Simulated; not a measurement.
Start of a relaxation of SnS2 on SnS2 on SnS2 (SnS2 octahedral (1T); facing atoms over hollows or bridges):

```yaml
crystal:
  lattice:
    - [3.66429, 0.00000, 0.00000]
    - [-1.83214, 3.17337, 0.00000]
    - [0.00000, 0.00000, 33.08000]
  atoms:
    - { symbol: S, position: [0.66667, 0.33333, 0.27207] }
    - { symbol: Sn, position: [0.00000, 0.00000, 0.31681] }
    - { symbol: S, position: [0.33333, 0.66667, 0.36155] }
    - { symbol: S, position: [0.66667, 0.33333, 0.45526] }
    - { symbol: Sn, position: [0.00000, 0.00000, 0.50000] }
    - { symbol: S, position: [0.33333, 0.66667, 0.54474] }
    - { symbol: S, position: [0.66667, 0.33333, 0.63845] }
    - { symbol: Sn, position: [0.00000, 0.00000, 0.68319] }
    - { symbol: S, position: [0.33333, 0.66667, 0.72793] }
```

Calculation: PBE+D3(BJ) (plane waves to 420 eV, PAW). No spin–orbit coupling. Its k-point mesh 9×9×1, Fermi–Dirac width 0.01 eV. A dipole correction is on.

Held fixed: the whole cell; free forces relaxed under 0.012 eV/Å.

Problem. What does it relax into, and how much energy is released?

Solution. The energy falls by 0.018 eV, and the end has space group P-3m1, which the start had and the run cannot lower; the largest move of an atom within the cell is 0.238 Å (S7).

```yaml
crystal:
  lattice:
    - [3.66429, 0.00000, 0.00000]
    - [-1.83214, 3.17337, 0.00000]
    - [0.00000, 0.00000, 33.08000]
  atoms:
    - { symbol: S, position: [0.66667, 0.33333, 0.27910] }
    - { symbol: Sn, position: [0.00000, 0.00000, 0.32395] }
    - { symbol: S, position: [0.33333, 0.66667, 0.36872] }
    - { symbol: S, position: [0.66667, 0.33333, 0.45527] }
    - { symbol: Sn, position: [0.00000, 0.00000, 0.50001] }
    - { symbol: S, position: [0.33333, 0.66667, 0.54475] }
    - { symbol: S, position: [0.66667, 0.33333, 0.63127] }
    - { symbol: Sn, position: [0.00000, 0.00000, 0.67604] }
    - { symbol: S, position: [0.33333, 0.66667, 0.72089] }
```
